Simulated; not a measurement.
Rh with two functionals, biaxial strain −2.33 %, plane normal [001], relaxed out of plane

Start from Rh in the fcc (Cu type) structure (space group Fm-3m, No. 225; a = 3.832 Å; relaxed with 0.1 eV smearing). Axes: x, y, z lie along the cube axes.

(Cell as relaxed with PBE.)

Levels (PAW, earlier PAW set): PBE (420 eV, spin-orbit coupling left out); r2SCAN (500 eV, scalar-relativistic without spin-orbit coupling).

Each level relaxes its own structure.

```csv
base,PBE,r2SCAN
volume per atom,14.07 Å³,13.74 Å³
lattice parameter a,3.832 Å,3.802 Å
band gap,zero,zero
```

The change: compressive biaxial strain of 2.33 % in the plane normal to [001], as in epitaxy on a mismatched substrate; the out-of-plane cell vector and the atoms relax.

```tsv
quantity	PBE	r2SCAN
out-of-plane strain	+2.11 %	(withheld)
energy relative to the base (free energy F)	+22 meV/atom	(withheld)
```

Q: Given the PBE results, estimate those of r2SCAN.

A: 
- out-of-plane strain, r2SCAN: +2.14 %
- energy relative to the base (free energy F), r2SCAN: +23 meV/atom

PBE's out-of-plane strain lies 0.037 % below r2SCAN's; PBE's energy relative to the base lies 1.3 meV/atom below r2SCAN's. Neither level is exact; r2SCAN is the comparison here, not a measurement.

No phonon test of stability was made. All final runs are without spin polarisation.
